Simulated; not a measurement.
The size of the site moment on Fe in a series of structures.

Cell A: a supercell of 72 sites of AlN (wurtzite, P6₃mc) with Fe on an Al site (4 N at 1.96–1.98 Å); an odd number of electrons, k-point mesh 3×3×2.
```xyz
72
Lattice="9.3906 0.0000 0.0000 -4.6953 8.1325 0.0000 0.0000 0.0000 10.0361" Properties=species:S:1:pos:R:3 pbc="T T T"
Al     1.5651     0.9031     2.5044
Al    -0.0007     1.7995     5.0167
N      1.5651     0.9024     4.4196
N      0.0007     1.8031     1.9073
Al     1.5651     0.9034     7.5240
Al    -0.0006     1.8039    10.0325
N      1.5651     0.9028     9.4365
N     -0.0002     1.8066     6.9301
Al    -0.0024     3.6131     2.4907
Al    -1.5721     4.5213     5.0167
N     -0.0490     3.5862     4.3976
N     -1.5683     4.5207     1.9073
Al    -0.0097     3.6088     7.5325
Al    -1.5683     4.5192    10.0325
N     -0.0055     3.6113     9.4447
N     -1.5657     4.5182     6.9301
Al    -1.5655     6.3255     2.5044
Al    -3.1302     7.2289     5.0134
N     -1.5661     6.3259     4.4196
N     -3.1302     7.2289     1.9106
Al    -1.5653     6.3254     7.5240
Al    -3.1302     7.2289    10.0328
N     -1.5658     6.3257     9.4365
N     -3.1302     7.2289     6.9279
Al     4.6947     0.9033     2.5081
Al     3.1309     1.7995     5.0167
N      4.6941     0.9029     4.4214
N      3.1295     1.8031     1.9073
Al     4.6964     0.9042     7.5234
Al     3.1308     1.8039    10.0325
N      4.6962     0.9041     9.4365
N      3.1304     1.8066     6.9301
Al     3.1326     3.6131     2.4907
Fe     1.5651     4.5181     5.0173
N      3.1792     3.5862     4.3976
N      1.5651     4.5181     1.9032
Al     3.1399     3.6088     7.5325
Al     1.5651     4.5181    10.0218
N      3.1357     3.6113     9.4447
N      1.5651     4.5181     6.9931
Al     1.5651     6.3280     2.4907
Al    -0.0063     7.2333     5.0167
N      1.5651     6.3819     4.3976
N     -0.0039     7.2303     1.9073
Al     1.5651     6.3365     7.5325
Al    -0.0026     7.2311    10.0325
N      1.5651     6.3316     9.4447
N     -0.0004     7.2294     6.9301
Al     7.8262     0.9033     2.5081
Al     6.2604     1.8072     5.0123
N      7.8268     0.9029     4.4214
N      6.2604     1.8072     1.9130
Al     7.8245     0.9042     7.5234
Al     6.2604     1.8072    10.0341
N      7.8247     0.9041     9.4365
N      6.2604     1.8072     6.9280
Al     6.2604     3.6152     2.5081
Al     4.7023     4.5213     5.0167
N      6.2604     3.6159     4.4214
N      4.6985     4.5207     1.9073
Al     6.2604     3.6132     7.5234
Al     4.6985     4.5192    10.0325
N      6.2604     3.6135     9.4365
N      4.6960     4.5182     6.9301
Al     4.6957     6.3255     2.5044
Al     3.1365     7.2333     5.0167
N      4.6963     6.3259     4.4196
N      3.1341     7.2303     1.9073
Al     4.6955     6.3254     7.5240
Al     3.1328     7.2311    10.0325
N      4.6960     6.3257     9.4365
N      3.1306     7.2294     6.9301
```

Cell B: a supercell of 72 sites of AlN (wurtzite, P6₃mc) with one empty Al site amid 3 N and the Fe; Fe on a N site (4 Al at 2.20–2.26 Å); Al off the lattice sites (4 N at 1.87–1.96 Å and 1 Fe at 2.20 Å); the closest two of these centres are 1.0 Å apart, the farthest 2.2 Å; an odd number of electrons, k-point mesh 3×3×2.
```
CELL_PARAMETERS angstrom
      9.39063     0.00000     0.00000
     -4.69532     8.13253     0.00000
      0.00000     0.00000    10.03608
ATOMIC_POSITIONS crystal
  Al 0.22382 0.11316 0.25534
  Al 0.11228 0.22281 0.50089
  N  0.21954 0.10722 0.44496
  N  0.11172 0.22252 0.19332
  Al 0.21882 0.10915 0.74995
  Al 0.10971 0.22152 0.00322
  N  0.21697 0.10826 0.94021
  N  0.11035 0.22184 0.69211
  Al 0.22382 0.44399 0.25534
  Al 0.11196 0.55725 0.50225
  N  0.21954 0.44565 0.44496
  N  0.11063 0.55459 0.19387
  Al 0.21882 0.44300 0.74995
  Al 0.11091 0.55515 0.00432
  N  0.21697 0.44205 0.94021
  N  0.11184 0.55701 0.69284
  Al 0.22222 0.77778 0.25272
  Al 0.11196 0.88804 0.50225
  N  0.22222 0.77778 0.44277
  N  0.11063 0.88937 0.19387
  Al 0.22222 0.77778 0.75302
  Al 0.11091 0.88909 0.00432
  N  0.22222 0.77778 0.94441
  N  0.11184 0.88816 0.69284
  Al 0.55601 0.11316 0.25534
  Al 0.44560 0.22454 0.50578
  N  0.55435 0.10722 0.44496
  N  0.44246 0.21825 0.18392
  Al 0.55700 0.10915 0.74995
  Al 0.43555 0.20443 0.98996
  N  0.55795 0.10826 0.94021
  N  0.44366 0.22066 0.70076
  Al 0.55556 0.44444 0.14969
  Al 0.44560 0.55440 0.50578
  Fe 0.55556 0.44444 0.36878
  N  0.44246 0.55754 0.18392
  Al 0.55556 0.44444 0.74916
  Al 0.43555 0.56445 0.98996
  N  0.55556 0.44444 0.95488
  N  0.44366 0.55634 0.70076
  Al 0.55601 0.77618 0.25534
  Al 0.44275 0.88804 0.50225
  N  0.55435 0.78046 0.44496
  N  0.44541 0.88937 0.19387
  Al 0.55700 0.78118 0.74995
  Al 0.44485 0.88909 0.00432
  N  0.55795 0.78303 0.94021
  N  0.44299 0.88816 0.69284
  Al 0.88889 0.11111 0.25340
  Al 0.77719 0.22281 0.50089
  N  0.88889 0.11111 0.44291
  N  0.77748 0.22252 0.19332
  Al 0.88889 0.11111 0.75128
  Al 0.77848 0.22152 0.00322
  N  0.88889 0.11111 0.94284
  N  0.77816 0.22184 0.69211
  Al 0.88684 0.44399 0.25534
  Al 0.77546 0.55440 0.50578
  N  0.89278 0.44565 0.44496
  N  0.78175 0.55754 0.18392
  Al 0.89085 0.44300 0.74995
  Al 0.79557 0.56445 0.98996
  N  0.89174 0.44205 0.94021
  N  0.77934 0.55634 0.70076
  Al 0.88684 0.77618 0.25534
  Al 0.77719 0.88772 0.50089
  N  0.89278 0.78046 0.44496
  N  0.77748 0.88828 0.19332
  Al 0.89085 0.78118 0.74995
  Al 0.77848 0.89029 0.00322
  N  0.89174 0.78303 0.94021
  N  0.77816 0.88965 0.69211
```

Cell C: a supercell of 72 sites of AlN (wurtzite, P6₃mc) with Fe off the lattice sites (3 N at 2.01 Å and 6 Al at 2.26–2.33 Å), k-point mesh 3×3×2.
```yaml
crystal:
  lattice:
    - [9.39063, 0.00000, 0.00000]
    - [-4.69532, 8.13253, 0.00000]
    - [0.00000, 0.00000, 10.03608]
  atoms:
    - { symbol: Al, position: [0.22173, 0.11012, 0.24903] }
    - { symbol: Al, position: [0.11011, 0.22172, 0.49688] }
    - { symbol: N, position: [0.22199, 0.11064, 0.43947] }
    - { symbol: N, position: [0.10968, 0.22151, 0.19325] }
    - { symbol: Al, position: [0.21735, 0.10136, 0.74060] }
    - { symbol: Al, position: [0.10499, 0.21916, 0.00557] }
    - { symbol: N, position: [0.21557, 0.09781, 0.93727] }
    - { symbol: N, position: [0.10831, 0.22082, 0.68699] }
    - { symbol: Al, position: [0.22173, 0.44494, 0.24903] }
    - { symbol: Al, position: [0.11024, 0.55643, 0.49555] }
    - { symbol: N, position: [0.22199, 0.44468, 0.43947] }
    - { symbol: N, position: [0.11072, 0.55595, 0.19016] }
    - { symbol: Al, position: [0.21735, 0.44932, 0.74060] }
    - { symbol: Al, position: [0.10953, 0.55713, 0.99940] }
    - { symbol: N, position: [0.21557, 0.45110, 0.93727] }
    - { symbol: N, position: [0.10849, 0.55818, 0.68488] }
    - { symbol: Al, position: [0.22276, 0.77805, 0.24823] }
    - { symbol: Al, position: [0.11024, 0.88715, 0.49555] }
    - { symbol: N, position: [0.22335, 0.77834, 0.43794] }
    - { symbol: N, position: [0.11072, 0.88810, 0.19016] }
    - { symbol: Al, position: [0.22191, 0.77762, 0.74851] }
    - { symbol: Al, position: [0.10953, 0.88573, 0.99940] }
    - { symbol: N, position: [0.22154, 0.77744, 0.93904] }
    - { symbol: N, position: [0.10849, 0.88365, 0.68488] }
    - { symbol: Al, position: [0.55654, 0.11013, 0.24987] }
    - { symbol: Al, position: [0.44495, 0.22172, 0.49688] }
    - { symbol: N, position: [0.55622, 0.11045, 0.43957] }
    - { symbol: N, position: [0.44516, 0.22151, 0.19325] }
    - { symbol: Al, position: [0.55565, 0.11102, 0.74956] }
    - { symbol: Al, position: [0.44751, 0.21916, 0.00557] }
    - { symbol: N, position: [0.55630, 0.11037, 0.94022] }
    - { symbol: N, position: [0.44585, 0.22082, 0.68699] }
    - { symbol: Al, position: [0.55654, 0.44494, 0.24903] }
    - { symbol: Al, position: [0.44495, 0.55656, 0.49688] }
    - { symbol: N, position: [0.55602, 0.44468, 0.43947] }
    - { symbol: N, position: [0.44516, 0.55699, 0.19325] }
    - { symbol: Al, position: [0.56531, 0.44932, 0.74060] }
    - { symbol: Al, position: [0.44751, 0.56168, 0.00557] }
    - { symbol: N, position: [0.56886, 0.45110, 0.93727] }
    - { symbol: N, position: [0.44585, 0.55836, 0.68699] }
    - { symbol: Al, position: [0.55654, 0.77974, 0.24987] }
    - { symbol: Al, position: [0.44456, 0.88895, 0.49955] }
    - { symbol: N, position: [0.55622, 0.77910, 0.43957] }
    - { symbol: N, position: [0.44452, 0.88893, 0.18915] }
    - { symbol: Al, position: [0.55565, 0.77796, 0.74956] }
    - { symbol: Al, position: [0.44357, 0.88845, 0.99844] }
    - { symbol: N, position: [0.55630, 0.77927, 0.94022] }
    - { symbol: N, position: [0.44428, 0.88881, 0.69022] }
    - { symbol: Al, position: [0.88693, 0.11013, 0.24987] }
    - { symbol: Al, position: [0.77772, 0.22211, 0.49955] }
    - { symbol: N, position: [0.88756, 0.11045, 0.43957] }
    - { symbol: N, position: [0.77774, 0.22214, 0.18915] }
    - { symbol: Al, position: [0.88871, 0.11102, 0.74956] }
    - { symbol: Al, position: [0.77821, 0.22309, 0.99844] }
    - { symbol: N, position: [0.88740, 0.11037, 0.94022] }
    - { symbol: N, position: [0.77786, 0.22238, 0.69022] }
    - { symbol: Al, position: [0.88862, 0.44390, 0.24823] }
    - { symbol: Al, position: [0.77952, 0.55643, 0.49555] }
    - { symbol: N, position: [0.88833, 0.44332, 0.43794] }
    - { symbol: N, position: [0.77857, 0.55595, 0.19016] }
    - { symbol: Al, position: [0.88904, 0.44475, 0.74851] }
    - { symbol: Al, position: [0.78093, 0.55713, 0.99940] }
    - { symbol: N, position: [0.88923, 0.44513, 0.93904] }
    - { symbol: N, position: [0.78302, 0.55818, 0.68488] }
    - { symbol: Al, position: [0.88862, 0.77805, 0.24823] }
    - { symbol: Al, position: [0.77772, 0.88895, 0.49955] }
    - { symbol: N, position: [0.88833, 0.77834, 0.43794] }
    - { symbol: N, position: [0.77774, 0.88893, 0.18915] }
    - { symbol: Al, position: [0.88904, 0.77762, 0.74851] }
    - { symbol: Al, position: [0.77821, 0.88845, 0.99844] }
    - { symbol: N, position: [0.88923, 0.77744, 0.93904] }
    - { symbol: N, position: [0.77786, 0.88881, 0.69022] }
    - { symbol: Fe, position: [0.33333, 0.33333, 0.87683] }
```

Plane-wave PAW calculations with the program, its default PAW set, cutoff 420 eV, 500 eV for r2SCAN. The structures are at rest with PBE, within the held lattices; other levels are single points on them. Neutral cells; Fermi-Dirac smearing of at most 0.05 eV in the solids, energies taken to zero width. The lattices are those relaxed with PBE, so at other levels the solids can be strained, which adds to the spread. Larger cells are relaxed from a start prepared with the learned potential CHGNet, on a coarser mesh till forces fall under 0.03 eV/Å, which some starts already meet. Cells are local rest points, mostly with their start's symmetry. The d electrons get no Hubbard U. Spin states are those reached from the starting moments, not proven ground states. No correction for cell size. A dispersion term ran beside these levels; it doesn't touch the electrons. Spin density integrated in a sphere around each atom; mean over the atoms, with the range where they differ.

### Question
Predict the size of the site moment on Fe (μB) of each cell with PBE.

### Answer
```json
[
 {"cell": "A", "PBE": "3.43"},
 {"cell": "B", "PBE": "1.07"},
 {"cell": "C", "PBE": "1.54"}
]
```

With PBE the value is lowest for B and highest for A.

### Question
Does the picture change with the functional?

### Answer
```
cell  r2SCAN
----  ------
A       3.61
B       1.35
C       1.65
```

With r2SCAN the value is lowest for B and highest for A.
